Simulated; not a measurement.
A series of runs on a sheet of PbI2 (3 atoms in the cell)

```yaml
crystal:
  lattice:
    - [4.67812, 0.00000, 0.00000]
    - [-2.33906, 4.05137, 0.00000]
    - [0.00000, 0.00000, 17.74221]
  atoms:
    - { symbol: Pb, position: [0.00000, 0.00000, 0.50000] }
    - { symbol: I, position: [0.33333, 0.66667, 0.60546] }
    - { symbol: I, position: [0.66667, 0.33333, 0.39454] }
```

Base run A: the program with PBE, PAW files, self-consistent single point.

Its settings: basis.ecutwfc = 420 eV; kpoints.mp_grid.grid = 4 4 1; hamiltonian.xc = pbe; hamiltonian.pseudopotentials = {kind: paw} (the program's default PAW files); scf.occupations.method = cold; scf.occupations.width = 0.05 eV.

The starting cell was generated: these elements placed on a structure prototype, without a prior relaxation; it need not be a known phase or ordering of this composition. Its lattice was rescaled in the plane by a random factor within 2.5 % of one. Spin-orbit coupling is off. Another mesh or the band path of this cell gives a smaller gap, so this value is not converged in the mesh.

Absolute energies have different zeros for different potentials, functionals, Hubbard and dispersion terms and are not compared across them.

Run A gave: largest force (eV/Å) 0.042; gap on the mesh (eV) 2.602.

Runs:
- B: hamiltonian.pseudopotentials: {kind: paw} (the program's default PAW files) → {kind: paw_fr}; magnetization.noncollinear: default → true; magnetization.spin_orbit: default → true [PBE with spin-orbit coupling]
- C: hamiltonian.pseudopotentials: {kind: paw} (the program's default PAW files) → {kind: paw_fr}; magnetization.noncollinear: default → true; magnetization.spin_orbit: default → false
- D: hamiltonian.xc: pbe → lda; hamiltonian.pseudopotentials: {kind: paw} (the program's default PAW files) → {kind: paw_fr}; magnetization.noncollinear: default → true; magnetization.spin_orbit: default → true [LDA (PW92) with spin-orbit coupling]

### Question
What does run D change against A?

### Answer
The largest force goes from 0.042 to 0.409 eV/Å and the gap on the mesh goes from 2.602 to 1.681 eV.

### Question
What does run B change against A?

### Answer
The largest force goes from 0.042 to 0.018 eV/Å and the gap on the mesh goes from 2.602 to 1.828 eV.

```json
[
 {"run": "A", "largest force (eV/Å)": "0.042", "gap on the mesh (eV)": "2.602"},
 {"run": "B", "largest force (eV/Å)": "0.018", "gap on the mesh (eV)": "1.828"},
 {"run": "C", "largest force (eV/Å)": "0.042", "gap on the mesh (eV)": "2.602"},
 {"run": "D", "largest force (eV/Å)": "0.409", "gap on the mesh (eV)": "1.681"}
]
```

Keys are those of the program.
